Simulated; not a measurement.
Starting geometry of a relaxation of a model of amorphous silicon nitride (Si₃₀N₄₀), as a machine-learned potential (CHGNet) left it. It is a model cell: composition and starting density were chosen by hand, and all elements were melted together.

```
CELL_PARAMETERS angstrom
      9.11400     0.00000     0.00000
      0.00000     9.11400     0.00000
      0.00000     0.00000     9.11400
ATOMIC_POSITIONS crystal
  Si 0.54191 0.80987 0.08939
  Si 0.21353 0.67630 0.65957
  Si 0.67066 0.34104 0.74431
  Si 0.90512 0.17037 0.23752
  Si 0.06019 0.79815 0.98985
  Si 0.64981 0.69768 0.39469
  Si 0.23206 0.43748 0.40637
  Si 0.72706 0.86040 0.58882
  Si 0.28495 0.61089 0.10873
  Si 0.47647 0.59356 0.85670
  Si 0.00519 0.47368 0.17343
  Si 0.39512 0.35226 0.10967
  Si 0.99031 0.63183 0.47090
  Si 0.69272 0.40905 0.26371
  Si 0.45459 0.86894 0.66478
  Si 0.81058 0.91284 0.19194
  Si 0.93908 0.66720 0.76495
  Si 0.61619 0.15239 0.05216
  Si 0.26729 0.98039 0.14115
  Si 0.49910 0.46312 0.55630
  Si 0.89998 0.11323 0.66297
  Si 0.51827 0.12622 0.72904
  Si 0.66660 0.16386 0.44960
  Si 0.78439 0.61686 0.01432
  Si 0.20903 0.16559 0.63303
  Si 0.09079 0.94235 0.43024
  Si 0.03746 0.14414 0.94969
  Si 0.98376 0.39934 0.76143
  Si 0.35483 0.13586 0.33859
  Si 0.74895 0.92219 0.87638
  N  0.59734 0.51379 0.39589
  N  0.24327 0.98413 0.32861
  N  0.12435 0.98081 0.01878
  N  0.06338 0.06362 0.57799
  N  0.58185 0.32591 0.13559
  N  0.09733 0.75205 0.81222
  N  0.86421 0.80659 0.02898
  N  0.35919 0.49213 0.97126
  N  0.09868 0.63530 0.09836
  N  0.84585 0.30049 0.68540
  N  0.81833 0.51936 0.17136
  N  0.01570 0.27457 0.11248
  N  0.79909 0.78689 0.74732
  N  0.37425 0.72871 0.75916
  N  0.02555 0.54482 0.64149
  N  0.53097 0.09978 0.35357
  N  0.58754 0.22705 0.87175
  N  0.58040 0.50659 0.72461
  N  0.89083 0.06160 0.84821
  N  0.35396 0.04813 0.68210
  N  0.11945 0.26010 0.80111
  N  0.77583 0.09031 0.13171
  N  0.77682 0.03935 0.54137
  N  0.58885 0.96493 0.99781
  N  0.56806 0.26852 0.59214
  N  0.60675 0.96052 0.73400
  N  0.82334 0.71874 0.46639
  N  0.55469 0.80050 0.51961
  N  0.60327 0.66370 0.98001
  N  0.35532 0.79637 0.11581
  N  0.65942 0.80178 0.23757
  N  0.88753 0.52445 0.88146
  N  0.05131 0.48724 0.36041
  N  0.31689 0.52751 0.55515
  N  0.79481 0.27758 0.35762
  N  0.12392 0.76584 0.50179
  N  0.31664 0.47186 0.23894
  N  0.26481 0.25632 0.46516
  N  0.95346 0.98521 0.29811
  N  0.34135 0.16564 0.13880
```

These are PBE, scalar-relativistic without spin-orbit coupling (plane waves to 420 eV, PAW) values and carry that method's errors. Sampling: the zone centre alone; Fermi-Dirac width 0.02 eV; no spin polarisation. The cell may change its volume, not its shape.

Neighbours within Si-Si 2.60 Å, Si-N 2.16 Å, N-N 1.70 Å count as bonded. Two cations that share two anions don't count as bonded, nor two that share one unless they lie closer than Si-Si 2.38 Å.

**Question.** What does the relaxation do?

**Answer.** The energy falls by 6 meV/atom in 6 steps, and the largest force component goes from 0.81 to 0.025 eV/Å. Self-consistency was reached. The volume changes by +0.2 %, to 758.4 Å³ (the energy change holds a step of up to some meV/atom where a fresh plane-wave basis is taken at the new cell). Stress components of up to 6.8 GPa stay. Mean coordination at one set of cut-offs (metal atoms count anions alone where O, N, F or Cl are present): Si 4.10 to 4.10, N 3.08 to 3.08. A later run seeded with moments lost them.

**Question.** Which 12 atoms move most, and how (Å, apart from the cell's own change and a common shift)?

**Answer.** 
| atom | dx | dy | dz |
|---|---|---|---|
| N46 | 0.02 | -0.08 | 0.06 |
| N52 | 0.06 | -0.03 | -0.07 |
| N66 | -0.07 | 0.02 | 0.05 |
| N67 | -0.05 | -0.07 | -0.03 |
| N45 | 0.05 | 0.02 | 0.04 |
| N62 | -0.07 | 0.01 | -0.02 |
| Si29 | 0.05 | -0.01 | 0.04 |
| N69 | -0.03 | -0.05 | 0.02 |
| N43 | 0.03 | 0.05 | -0.03 |
| Si3 | 0.03 | 0.05 | -0.01 |
| N59 | 0.01 | 0.04 | -0.04 |
| Si2 | -0.05 | -0.02 | 0.02 |
